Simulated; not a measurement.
For Hf₃N₄ (I-43d, No. 220), PBEsol (PAW) gives:

lattice constant a: 6.652 Å
polycrystal shear modulus: 148 GPa

What does r²SCAN (plane waves, PAW) give for the same quantities?


- lattice constant a: 6.708 Å (rises by 0.8 %)
- Voigt–Reuss–Hill shear modulus: 117 GPa (drops by 21 %)

Changes are worked out from the printed values.

Unless a cell is named, each level is at its own relaxed cell (PBEsol 10.51, r²SCAN 10.78 Å³/atom).

Levels without +SOC leave out spin–orbit coupling, which shifts energies and cells of such heavy elements.

Caveats: the relaxation could not lower the start's symmetry, so the cell can be a saddle point above a distorted one (PBEsol, r²SCAN). The program's density-functional and Hartree–Fock values are scalar-relativistic unless marked +SOC, with PAW data made under PBE.
